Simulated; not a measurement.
# Response to strain in Mg2Sn

The reference is Mg2Sn (space group Fm-3m, No. 225; relaxed with 0.1 eV smearing).

```xyz
3
Lattice="0.0000 3.3736 3.3736 3.3736 0.0000 3.3736 3.3736 3.3736 0.0000" Properties=species:S:1:pos:R:3 pbc="T T T"
Mg     1.6868     1.6868     1.6868
Mg     5.0603     5.0603     5.0603
Sn     0.0000     0.0000     0.0000
```

Cartesian axes are those of the cell as printed.

Strains are applied to the cell and any free atomic positions relax; under biaxial strain the out-of-plane vector relaxes too.

Calculations: plane-wave PAW DFT at the PBEsol level (unnamed code 420 eV), no spin-orbit coupling.

Candidates:
(a) biaxial strain −1.50 %, plane normal [001], relaxed out of plane
(b) biaxial strain −2.50 %, plane normal [001], relaxed out of plane
(c) biaxial strain +1.00 %, plane normal [001], relaxed out of plane
(d) biaxial strain +1.50 %, plane normal [001], relaxed out of plane
(e) biaxial strain −1.00 %, plane normal [001], relaxed out of plane

Task: Order them by out-of-plane strain, highest first.

Result: (b) biaxial strain −2.50 %, plane normal [001], relaxed out of plane (+1.82 %), (a) biaxial strain −1.50 %, plane normal [001], relaxed out of plane (+1.09 %), (e) biaxial strain −1.00 %, plane normal [001], relaxed out of plane (+0.72 %), (c) biaxial strain +1.00 %, plane normal [001], relaxed out of plane (-0.74 %), (d) biaxial strain +1.50 %, plane normal [001], relaxed out of plane (-1.11 %)

Whether these cells are dynamically stable was not tested.
